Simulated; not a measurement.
Step 1 of the relaxation of Ge on the Si site in silicon, charge 0: positions (Å) and forces (eV/Å). Calculation: PBE, PAW (plane waves to 420 eV). 2×2×2 shifted k-points, no spin polarisation. The relaxation began from host sites, with small random moves.

```
64
Lattice="10.9400 0.0000 0.0000 0.0000 10.9400 0.0000 0.0000 0.0000 10.9400" Properties=species:S:1:pos:R:3:forces:R:3 pbc="T T T"
Ge     0.0547     0.0236    -0.0068   -0.7537   -0.5098    0.2459
Si     0.0302     2.7521     2.6860   -0.1128   -0.4249    0.3286
Si     1.4110     1.3385     1.3381   -0.0173    0.9091    0.3912
Si     1.3713     4.1065     4.0954   -0.0476   -0.0981    0.0364
Si     2.7264    -0.0101     2.6765    0.2666   -0.0495    0.8791
Si     2.7266     2.7043    -0.0508    0.1939    0.4204    0.5429
Si     4.1052     1.3650     4.0943   -0.1842   -0.1459   -0.0938
Si     4.0962     4.0983     1.3626   -0.1337   -0.0731   -0.1943
Si    -0.0080    -0.0037     5.4719    0.0915   -0.0715    0.0015
Si    -0.0331     2.7027     8.2433    0.6406    0.7258   -0.7166
Si     1.3610     1.3735     6.8359   -0.1807   -0.0308    0.0410
Si     1.3759     4.1003     9.5749   -0.2247   -0.0345   -0.1899
Si     2.7407    -0.0163     8.1475   -0.1203    0.1946    0.7576
Si     2.7310     2.7278     5.4736    0.0431    0.0568   -0.1444
Si     4.1018     1.3762     9.5746    0.0704   -0.3928   -0.5097
Si     4.1011     4.1039     6.8287   -0.0138   -0.0395    0.0912
Si     0.0068     5.4720    -0.0055   -0.1047   -0.0590    0.0442
Si     0.0499     8.2236     2.7073   -0.7256   -0.1646    0.4081
Si     1.3663     6.8414     1.3595    0.1137   -0.1247   -0.0299
Si     1.3711     9.5660     4.1076    0.0990    0.2706   -0.1506
Si     2.7321     5.4706     2.7435    0.0704    0.0482   -0.1964
Si     2.6920     8.2463     0.0069    0.8261   -0.7968    0.2006
Si     4.1045     6.8392     4.0939    0.0427   -0.1029    0.1324
Si     4.0957     9.5691     1.3626    0.2619   -0.0717   -0.0973
Si     0.0018     5.4677     5.4615    0.0474   -0.0079    0.1213
Si    -0.0441     8.1670     8.2197    0.7257    0.6788   -0.0737
Si     1.3729     6.8447     6.8367   -0.1582   -0.1359    0.0688
Si     1.4018     9.5665     9.6213   -0.3753   -0.0718   -1.4758
Si     2.7435     5.4681     8.2074   -0.0363    0.0549   -0.0532
Si     2.7335     8.2023     5.4615    0.0945    0.0235    0.0509
Si     4.1040     6.8440     9.5786   -0.2541    0.1677    0.0935
Si     4.0945     9.5684     6.8366    0.2473   -0.1762   -0.2582
Si     5.4692     0.0041    -0.0080   -0.0408   -0.0972    0.0668
Si     5.4621     2.7377     2.7317    0.0819    0.0797    0.0757
Si     6.8297     1.3717     1.3659   -0.2121    0.2013   -0.2270
Si     6.8442     4.1043     4.1082   -0.1403   -0.0498   -0.1086
Si     8.1495     0.0223     2.7297    0.4762   -0.0370    0.3302
Si     8.1579     2.7643    -0.0229    0.8471   -0.5977    0.2550
Si     9.5783     1.3611     4.1050    0.0131    0.1843   -0.3814
Si     9.5641     4.1006     1.3650   -0.1026    0.1208   -0.1911
Si     5.4736    -0.0078     5.4674   -0.1547    0.0596    0.0556
Si     5.4655     2.7427     8.2064    0.0837   -0.0523   -0.0745
Si     6.8424     1.3647     6.8305   -0.3681    0.3347   -0.1437
Si     6.8431     4.1000     9.5791   -0.3474    0.3208   -0.3881
Si     8.1605     0.0378     8.1913    0.7778   -0.4543    0.3212
Si     8.2052     2.7311     5.4619    0.1108    0.0203    0.0460
Si     9.6315     1.3656     9.5618   -1.4462    0.0239    0.2142
Si     9.5737     4.0986     6.8295    0.0331   -0.1075    0.1522
Si     5.4693     5.4749    -0.0075   -0.0492   -0.0900    0.1375
Si     5.4748     8.1976     2.7367   -0.0668    0.1363   -0.0546
Si     6.8374     6.8289     1.3700   -0.2776   -0.1929    0.1612
Si     6.8321     9.5757     4.1090   -0.0488   -0.0937   -0.1042
Si     8.1990     5.4755     2.7388    0.1477   -0.1036    0.0377
Si     8.1788     8.1594     0.0288    0.5400    0.6714   -0.2221
Si     9.5714     6.8294     4.1062    0.2118    0.3174   -0.2663
Si     9.5493     9.6047     1.4125    0.0005   -0.4245   -0.3746
Si     5.4735     5.4664     5.4775   -0.0707    0.0338   -0.1682
Si     5.4614     8.2062     8.2074    0.1121    0.0000   -0.0398
Si     6.8339     6.8312     6.8322    0.0566    0.1232    0.1354
Si     6.8447     9.5685     9.5761   -0.0565   -0.0394    0.0294
Si     8.2113     5.4651     8.2091   -0.0388    0.0067   -0.1057
Si     8.2032     8.2100     5.4627    0.0532   -0.1132    0.0463
Si     9.5770     6.8381     9.5647   -0.3410   -0.3039    0.3799
Si     9.5657     9.5671     6.8397   -0.1756    0.1542    0.1545
```

The cell's energy here lies 0.52 eV above the relaxed end, reached after 4 steps.
